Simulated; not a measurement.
We consider antifluorite Li₂Se, described by HSE06 (plane waves, PAW).

Run with plane-wave cutoff 460 eV, 8×8×8 k mesh, Fermi–Dirac smearing 0.01 eV, scalar-relativistic PAW data made under PBE.

The cell has the measured lattice: a = b = c = 6.0019 Å, α = β = γ = 90.00°.

Question: What does this level give for the band gap and smallest direct gap on the k points sampled?

Answer: 
- band gap: 3.82 eV (on the SCF k mesh) (indirect)
- smallest direct gap on the k points sampled: 4.35 eV

Note: cell and atoms aren't relaxed at this level (pressure -0.6 GPa).

Spin–orbit coupling is not included.

Static lattice: no zero-point or thermal effects.

It cost around 2.0 core-minutes (rough) of CPU time.

The program is a quantum-chemistry and plane-wave code.
